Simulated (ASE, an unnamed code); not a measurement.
A thermal frame of KMgF3 (cubic perovskite), cell K8Mg8F24, begun in the crystal structure [in the CHGNet run: it stayed crystalline; mean temperature 292 K (target 300 K); density 2.94 g/cm³, volume +7 % from the start crystal's], from MD with the machine-learned potential CHGNet 0.3.0 in ASE at 300 K. DFT level: PBE (plane waves, PAW; the unnamed code).

| Property | Result |
|---|---|
| plane-wave cutoff | 420 eV |
| k-points | Γ only |
| Fermi-Dirac width | 0.026 eV |
| spin | not polarised; no spin-orbit coupling |

A check of the k-sampling: on the last frame of the same run a denser mesh moved the PBE forces by 0.002 eV/Å rms, the static pressure by -0.06 GPa and the free energy by -2 meV/atom.

```xyz
40
Lattice="8.1638 0.0000 0.0000 0.0000 8.1638 0.0000 0.0000 0.0000 8.1638" Properties=species:S:1:pos:R:3 pbc="T T T"
K      0.0503    -0.5192    -0.1485
Mg     2.1981     1.5038     1.9011
F      1.9885    -0.6717     1.7250
F      0.0467     1.6030     1.9215
F      2.0753     1.4714    -0.1581
K      0.0424    -0.5378     3.8702
Mg     2.0425     1.4217     5.8589
F      2.1163    -0.6155     5.8936
F      0.0049     1.3389     5.7639
F      2.1140     1.4032     3.8940
K      0.0542     3.3422    -0.1808
Mg     2.0594     5.4976     1.7181
F      2.2214     3.5246     1.8323
F      0.0005     5.4555     1.8794
F      2.1674     5.5708    -0.2194
K     -0.0757     3.5650     4.1078
Mg     2.1186     5.4181     5.8813
F      2.0287     3.4070     5.8033
F      0.0531     5.5088     6.1796
F      1.9060     5.5678     3.8655
K      3.9522    -0.7747    -0.3253
Mg     6.0387     1.2579     1.8028
F      6.2341    -0.6198     1.9066
F      4.1446     1.2953     1.7562
F      6.2696     1.2031    -0.2357
K      4.0672    -0.6376     4.0306
Mg     6.1274     1.3742     5.8632
F      6.0371    -0.7817     5.8154
F      4.1282     1.3019     5.9224
F      6.0911     1.4666     3.8075
K      4.1036     3.2928    -0.3744
Mg     6.0489     5.4598     1.9036
F      5.9333     3.4137     1.7637
F      3.9956     5.6134     1.9274
F      6.0627     5.3675    -0.2428
K      4.1274     3.4383     3.7838
Mg     5.9759     5.3328     5.9253
F      6.0869     3.4282     5.9181
F      4.0302     5.4647     5.7959
F      6.2832     5.3288     3.9781
```

Forces from the machine-learned potential CHGNet 0.3.0 on some atoms (eV/Å):

```csv
atom,Fx Fy Fz
F4,0.094 -0.226 -0.093
K6,0.011 -0.295 -0.083
Mg7,0.079 -0.430 0.330
F10,0.226 0.032 -0.300
F13,0.035 -0.426 -0.059
K16,0.272 -0.154 -0.558
F18,0.185 0.056 0.255
F24,-0.631 -0.006 0.066
F25,-0.299 0.341 -0.243
F30,-0.151 -0.147 0.455
F34,0.981 -0.028 0.086
F35,-0.360 0.131 0.485
K36,-0.060 0.034 -0.036
F38,-0.065 -0.895 0.113
F39,0.202 -0.322 0.053
F40,-0.541 0.148 -0.640
```

Problem. Give the DFT forces on the same atoms (eV/Å), the static pressure (no kinetic part), the Kohn-Sham gap at the supercell's Γ point.

Solution. 
| atom | Fx Fy Fz |
|---|---|
| F4 | 0.080 -0.269 -0.114 |
| K6 | 0.016 -0.354 -0.105 |
| Mg7 | 0.086 -0.498 0.366 |
| F10 | 0.257 0.037 -0.352 |
| F13 | 0.024 -0.464 -0.067 |
| K16 | 0.314 -0.184 -0.632 |
| F18 | 0.221 0.063 0.302 |
| F24 | -0.649 0.001 0.069 |
| F25 | -0.316 0.402 -0.226 |
| F30 | -0.141 -0.149 0.495 |
| F34 | 1.061 -0.024 0.111 |
| F35 | -0.389 0.163 0.447 |
| K36 | -0.065 0.027 -0.021 |
| F38 | -0.079 -0.944 0.115 |
| F39 | 0.244 -0.354 0.059 |
| F40 | -0.609 0.193 -0.678 |
- static pressure (no kinetic part) = -0.23 GPa
- Kohn-Sham gap at the supercell's Γ point = 6.37 eV
